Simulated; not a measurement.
The reference is ZnSe in the zinc blende structure (space group F-43m, No. 216; a = 5.634 Å).

Now apply this change: full substitution Zn → Cd, then cell and atoms are relaxed.

Levels (PAW): PBEsol (420 eV, without spin-orbit coupling); r2SCAN (500 eV, spin-orbit coupling left out); HSE06 (420 eV, no SOC).

At the geometry relaxed with PBEsol, these levels gave the following band gaps, in shuffled order: (a) 1.55 eV, (b) 0.48 eV, (c) 1.10 eV.

### Question
Match each gap to its level.

### Answer
(a) HSE06; (b) PBEsol; (c) r2SCAN.

Single points use the geometry relaxed with PBEsol. No phonon test of stability was made.
